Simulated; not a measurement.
Consider NaF in the rock salt structure (space group Fm-3m, No. 225; a = 4.7012 Å). Axes: x, y, z lie along the cube axes.

Method: Kohn–Sham DFT with the PBE functional, run with PAW and 420 eV plane waves, spin-orbit coupling left out.

Before the change:

* **Pressure**: 0.00 GPa
* **Band gap**: 6.09 eV

Now apply this change: tensile biaxial strain of 2.50 % in the plane normal to [111], as in epitaxy on a mismatched substrate; the out-of-plane cell vector and the atoms relax.

Question: Predict the new out-of-plane strain, pressure and band gap.

Answer: The out-of-plane strain amounts to -1.68 %; the pressure (mean of the normal stresses, compression positive) goes from zero to -1.37 GPa; the band gap falls by 0.24 eV to 5.85 eV.

Stability against distortions was not tested.
